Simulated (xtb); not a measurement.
xtb 6.7.1, GFN1-xTB: Zr(Cl)2(MeCp)2 (C[c-]1cccc1.C[c-]1cccc1.[Cl][Zr+2][Cl]), 29 atoms. The geometry is a generated start, not checked to be a minimum at this level.

| Property | Result |
|---|---|
| run flags | --grad |
| method | GFN1-xTB |
| --acc | 1 (default) |
| --etemp (K) | 300 (default) |
| basis functions | 106 |
| valence electrons | 80 |

```xyz
29

Zr     0.8777     0.2010     0.5577
Cl     3.0410     0.6562     1.3190
Cl    -0.0755     1.0502     2.5119
C     -1.9852    -1.7564    -0.0143
C     -0.5205    -1.8220     0.3266
C      0.0132    -1.8684     1.6387
C      1.4138    -2.0204     1.5442
C      1.7577    -2.0745     0.1729
C      0.5617    -1.9678    -0.5794
H     -2.1375    -1.8777    -1.0855
H     -2.4254    -0.8069     0.3036
H     -2.5236    -2.5574     0.4942
H     -0.5682    -1.8812     2.5535
H      2.0946    -2.1581     2.3762
H      2.7448    -2.2853    -0.2227
H      0.4729    -2.1249    -1.6480
C     -1.9638     2.1963     0.0034
C     -0.6113     1.8369    -0.5500
C     -0.3395     0.8313    -1.5077
C      1.0447     0.8795    -1.8256
C      1.6235     1.9258    -1.0765
C      0.6108     2.5052    -0.2756
H     -2.0319     3.2734     0.1507
H     -2.1370     1.7209     0.9739
H     -2.7508     1.8906    -0.6852
H     -1.0862     0.2482    -2.0327
H      1.5337     0.3268    -2.6196
H      2.6423     2.2833    -1.1659
H      0.7242     3.3754     0.3623
```

Charge 0 and multiplicity 1 are set for this test and not shown to be the ground state.

One run each on 1 thread. Values of broydamp tried: 0.02, 0.05, 0.1, 0.2, 0.4 (default), 0.6, 0.8, 1.

Task: Which value of broydamp needs the fewest SCC iterations, and what happens away from it?

Result: Fewest SCC iterations: 0.4 (default) with 11. The count rises to 21 at 0.02. All converge to one solution.

```
broydamp       SCC iterations            end
-------------  --------------  -------------
0.02                       21  same solution
0.05                       19  same solution
0.1                        16  same solution
0.2                        13  same solution
0.4 (default)              11  same solution
0.6                        14  same solution
0.8                        15  same solution
1                          17  same solution
```
